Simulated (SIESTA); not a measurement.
**Several settings converged on InTe (Fm-3m, 2 atoms in the cell)**

```
CELL_PARAMETERS angstrom
      0.00000     3.10423     3.10423
      3.10423     0.00000     3.10423
      3.10423     3.10423     0.00000
ATOMIC_POSITIONS crystal
  In 0.00000 0.00000 0.00000
  Te 0.50000 0.50000 0.50000
```

Base method: SIESTA with LDA PW92, numerical atomic orbitals DZP, PseudoDojo LDA standard norm-conserving potentials (rewritten from UPF to PSML).

Base settings: XC.functional = LDA; XC.authors = PW92; potentials = PseudoDojo LDA standard; PAO.BasisSize = DZP; PAO.EnergyShift = 0.005 Ry; MeshCutoff = 350 Ry; kgrid.MonkhorstPack = 6 6 6; OccupationFunction = FD; ElectronicTemperature = 100 meV; MaxSCFIterations = 150.

Core times come from one kind of shared machine, to one figure; runs under 30 s give none.

**The k-point mesh at a smearing width of 0.02 eV**

In this ladder: ElectronicTemperature = 20 meV.

Only quantities that move along the ladder and can be compared are tabulated.

```csv
kgrid.MonkhorstPack,free energy less the last step's (meV/atom),pressure (GPa),core time / last (rough)
3 3 3,56.43,-1.43,–
4 4 4,-28.26,-1.80,0.3
5 5 5,43.02,-1.42,–
6 6 6,29.80,-1.42,–
7 7 7,21.96,-1.28,–
8 8 8,7.80,-1.34,0.3
10 10 10,-3.82,-1.57,0.3
15 15 15,2.61,-1.49,0.6
18 18 18,0.00,-1.45,1
```

Coarsest kgrid.MonkhorstPack that holds the free energy within 5 meV/atom: not settled: the last two steps still differ by 2.6 meV/atom, over half the tolerance, so the ladder does not show it.

Coarsest kgrid.MonkhorstPack that holds the pressure within 0.1 GPa of the last step, with all finer ones: 15 15 15; the step before is off by 0.12 GPa.

**The width of Fermi-Dirac smearing**

In this ladder: kgrid.MonkhorstPack = 10 10 10.

Narrow widths need finer meshes than wide ones, so the last steps can hold mesh noise.

Only quantities that move along the ladder and can be compared are tabulated; pressure and forces are left out, as mesh noise rules them at narrow widths.

| ElectronicTemperature | free energy less the last step's (meV/atom) |
|---|---|
| 1000 meV | -699.16 |
| 500 meV | -158.87 |
| 300 meV | -52.83 |
| 200 meV | -19.75 |
| 100 meV | 0.00 |

Widest ElectronicTemperature that holds the free energy within 5 meV/atom: not settled: the last two steps still differ by 20 meV/atom, over half the tolerance, so the ladder does not show it.

**The SCF threshold**

In this ladder: SCF.DM.Tolerance = default; SCF.DM.Converge = false; SCF.H.Converge = false; SCF.FreeE.Converge = true.

The mesh stays at the base's, so the ladder's end is converged at best in this setting alone.

Only quantities that move along the ladder and can be compared are tabulated.

```tsv
SCF.FreeE.Tolerance	free energy less the last step's (meV/atom)	pressure (GPa)	core time / last (rough)
1.0E-01 eV	49.96	-2.18	–
1.0E-02 eV	0.19	-1.27	–
1.0E-03 eV	0.19	-1.27	–
1.0E-04 eV	0.19	-1.27	–
1.0E-05 eV	0.19	-1.27	–
1.0E-07 eV	0.00	-1.30	0.4
1.0E-10 eV	0.00	-1.30	1
1.0E-12 eV	0.00	-1.30	1
```

Coarsest SCF.FreeE.Tolerance that holds the free energy within 5 meV/atom of the last step, with all finer ones: 1.0E-02 eV; the step before is off by 50 meV/atom.

Coarsest SCF.FreeE.Tolerance that holds the pressure within 0.2 GPa of the last step, with all finer ones: 1.0E-02 eV; the step before is off by 0.88 GPa.

On the base run: the starting cell comes from a database of computed structures (which also holds hypothetical and non-ambient phases and stackings), without a prior relaxation at this level. Its lattice was rescaled by up to half a per cent. Values carry the incompleteness of an atom-centred basis.

Left out of this page: 1 run of the series outside the window shown, repeating another row's setting, or not comparable.
